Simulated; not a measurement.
Given:

```xyz
2
Lattice="2.2896 1.3219 4.0629 -2.2896 1.3219 4.0629 0.0000 -2.6438 4.0629" Properties=species:S:1:pos:R:3 pbc="T T T"
Bi     0.0000     0.0000     2.8342
Bi     0.0000     0.0000     9.3545
```

All values below come from PBEsol with spin-orbit coupling, rigid bands (plane waves, PAW). Condition of this run: stretched cell with spin-orbit coupling (the relaxation aimed at a pressure of -2 GPa; this run finds about -0.96 GPa on the cell). The k-mesh is 12×12×12, so figures for small carrier pockets are rough. How the cell was made: cell and atoms relaxed with PBEsol, then loaded as said.

Is this a good metal at this level?

No. No gap is resolved, and few carriers conduct, as in a semimetal or a zero-gap semiconductor. N(E_F) = 0.036 states/eV a cell at 300 K and the Drude plasma energy along the best axis is 0.64 eV, several times under that of a simple or noble metal.
